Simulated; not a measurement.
Band offsets of GaAs less GaP at a (001) junction, both in the zinc blende type on the lattice of GaP, plain interfaces, from a 8/10 superlattice relaxed at PBE. r2SCAN ran on that geometry too; HSE06 ran only on the bulk cells of GaP and of GaAs strained to it, at their PBE geometries and on coarser meshes.

Levels used, each named beside its values: PBE (plane waves to 420 eV, PAW); r2SCAN (plane waves to 500 eV, PAW); HSE06 (plane waves to 420 eV, PAW). Geometries and values that name no level are of the first. Scalar-relativistic, without spin–orbit coupling; PBE gaps are too small against experiment. Its k-point mesh 8×8×1, Fermi–Dirac width 0.01 eV. HSE06 ran on meshes of its own (5×5×4); its edges and gaps are taken over the mesh and over extra points off it, mostly where PBE has its edges.

```tsv
level	valence offset (eV)	conduction offset (eV)	alignment
PBE	+0.56	-0.69	type I
r2SCAN	+0.57	-0.50	type I
HSE06 edges, PBE line-up	…	…	…
```

Problem. Some entries are withheld; supply them.

Solution. 
- HSE06 edges, PBE line-up, valence offset (eV): +0.59
- HSE06 edges, PBE line-up, conduction offset (eV): -0.51
- HSE06 edges, PBE line-up, alignment: type I

Against the last row, PBE's valence offset differs by -0.03 eV and its conduction offset by -0.18 eV (PBE less that row).
